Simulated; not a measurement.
Consider a (001) superlattice of 8 double layers of Si and 4 of Ge (both in the zinc blende type), in-plane lattice that of Si; the cell holds Si16Ge8.

Methods: PBE (plane waves to 420 eV, PAW); r2SCAN (plane waves to 500 eV, PAW). Geometries and values that name no level are of the first. Spin–orbit coupling is left out; PBE gaps are too small against experiment. Its k-point mesh 8×8×1, Fermi–Dirac width 0.01 eV.

Q: Predict its period and gap.

A: 
- period = 33.75 Å
- in-plane lattice vector = 3.869 Å
- strain of bulk Ge held on this lattice, in plane and along the normal = -5.03 %, then +3.50 %
- PBE gap of the superlattice over the mesh and listed points off it = 0.16 eV
- r2SCAN gap of the superlattice over the mesh and listed points off it = 0.34 eV
